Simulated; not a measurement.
A self-consistent single point of a (001) slab of SrO (cut from a parent of space group no. 225; 8 atoms in the cell) with the unnamed code.

Method: PBEsol, default PAW files made with PBE (plane waves; the unnamed code).

The change in words: vacuum of 6 angstrom (first run: 14 Å). Reference geometry:
```xyz
8
Lattice="3.6304 0.0000 0.0000 -3.6304 3.6304 0.0000 0.0000 0.0000 21.7013" Properties=species:S:1:pos:R:3 pbc="T T T"
O     -1.8152     1.8152     9.5671
O      0.0000     0.0000     7.0000
O     -1.8152     1.8152    14.7013
O      0.0000     0.0000    12.1343
Sr     0.0000     0.0000     9.5671
Sr    -1.8152     1.8152     7.0000
Sr     0.0000     0.0000    14.7013
Sr    -1.8152     1.8152    12.1343
```

Reference input (self-consistent single point, DFT, PBEsol, plane waves, default PAW files made with PBE): basis.ecutwfc = 420 eV; kpoints.mp_grid.grid = 9 9 1; hamiltonian.xc = pbesol; hamiltonian.pseudopotentials = {kind: paw} (the program's default PAW files); scf.occupations.method = fermi_dirac; scf.occupations.width = 0.05 eV. This run's input differs from it in these lines:

Unnamed-code input:
```diff
@@ -5,12 +5,12 @@
     - [-3.630428, 3.630428, 0.000000]
-    - [0.000000, 0.000000, 21.701311]
+    - [0.000000, 0.000000, 13.701318]
   atoms:
-    - { symbol: O, position: [0.000000, 0.500000, 0.440854] }
-    - { symbol: O, position: [0.000000, 0.000000, 0.322561] }
-    - { symbol: O, position: [0.000000, 0.500000, 0.677439] }
-    - { symbol: O, position: [0.000000, 0.000000, 0.559150] }
-    - { symbol: Sr, position: [0.000000, 0.000000, 0.440854] }
-    - { symbol: Sr, position: [0.000000, 0.500000, 0.322561] }
-    - { symbol: Sr, position: [0.000000, 0.000000, 0.677439] }
-    - { symbol: Sr, position: [0.000000, 0.500000, 0.559150] }
+    - { symbol: O, position: [1.000000, 0.500000, 0.406320] }
+    - { symbol: O, position: [0.000000, 0.000000, 0.218957] }
+    - { symbol: O, position: [1.000000, 0.500000, 0.781043] }
+    - { symbol: O, position: [0.000000, 0.000000, 0.593687] }
+    - { symbol: Sr, position: [0.000000, 0.000000, 0.406320] }
+    - { symbol: Sr, position: [1.000000, 0.500000, 0.218957] }
+    - { symbol: Sr, position: [0.000000, 0.000000, 0.781043] }
+    - { symbol: Sr, position: [1.000000, 0.500000, 0.593687] }
 basis:
```

The program printed (abridged):

```
SCF iter   1: F=—  HF=-16223.512184 eV  |F-HF|=—  |Δ(HF+E_count)|=         —  Δρ=1.22e-2  dr2=2.54e-1  ethr=1.77e-3  ⟨swp⟩=11.1  Hψ=3623  notcnv=0  defer=6
all-band conjugate gradients solve this SCF's bands
preconditioner: auto → Resta (q_TF=auto, 2.295 Å⁻¹)
SCF iter   2: F=—  HF=-16223.467819 eV  |F-HF|=—  |Δ(HF+E_count)|=   4.44e-2  Δρ=6.21e-3  dr2=5.24e-2  ethr=3.97e-4  ⟨swp⟩=2.9  Hψ=1082  notcnv=0  defer=35
   [... lines left out ...]
SCF iter   5: F=—  HF=-16223.456727 eV  |F-HF|=—  |Δ(HF+E_count)|=   5.23e-5  Δρ=1.10e-4  dr2=1.69e-5  ethr=6.45e-7  ⟨swp⟩=2.0  Hψ=744  notcnv=0  defer=36
SCF iter   6: F=—  HF=-16223.456287 eV  |F-HF|=—  |Δ(HF+E_count)|=   4.40e-4  Δρ=3.66e-5  dr2=1.51e-6  ethr=2.64e-8  ⟨swp⟩=2.3  Hψ=980  notcnv=0  defer=36
SCF iter   7: F=—  HF=-16223.456289 eV  |F-HF|=—  |Δ(HF+E_count)|=   1.31e-6  Δρ=1.35e-5  dr2=1.92e-7  ethr=2.36e-9  ⟨swp⟩=2.1  Hψ=793  notcnv=0  defer=36
SCF iter   8: F=-16223.456289 eV  HF=-16223.456289 eV  |F-HF|=5.36e-9  |Δ(HF+E_count)|=   2.96e-7  Δρ=1.32e-6  dr2=6.36e-9  ethr=1.56e-10  ⟨swp⟩=13.4  Hψ=3235  notcnv=0
SCF 1 converged in 8 iterations: F = -16223.456289 eV  dr2 = 6.36e-9
Free energy (F): -16223.456289 eV
Internal energy: -16223.456289 eV  (E = F + TS)
E sigma→0 (E₀):  -16223.456289 eV
Fermi energy:    6.301687 eV
--- Forces (eV/Å), atoms counted from 1 ---
  atom   1  O      0.00000000     0.00000000    -0.20740092
  atom   2  O      0.00000000     0.00000000     0.42606549
  atom   3  O      0.00000000     0.00000000    -0.42606549
  atom   4  O      0.00000000     0.00000000     0.20740092
  atom   5  Sr     0.00000000     0.00000000    -0.12019804
  atom   6  Sr     0.00000000     0.00000000    -0.07583395
  atom   7  Sr     0.00000000     0.00000000     0.07583395
  atom   8  Sr     0.00000000     0.00000000     0.12019804
--- Stress (GPa, compression-positive) ---
       -3.199252       0.000000       0.000000
        0.000000      -3.199252       0.000000
        0.000000       0.000000      -1.704521
  P = ⅓ Tr σ = -2.7010 GPa (-27.010 kbar)
  The stress holds the Pulay correction. Without it, at fixed plane waves, as pw.x and ABINIT print it: P = -2.9991 GPa
```

The run converged in 8 iterations. Against the reference run the free energy stays essentially unchanged (within 1 meV/atom), the largest force goes from 0.440 to 0.426 eV/Å and the gap on the mesh goes from 2.664 to 2.311 eV.

The starting cell has typed, rounded lattice constants, without a prior relaxation at this level. The slab is cut from that crystal, and its faces are unrelaxed. Its lattice was rescaled by up to half a per cent. Spin polarisation is off, though cut faces can carry moments; a gap of a slab can lie between surface states.
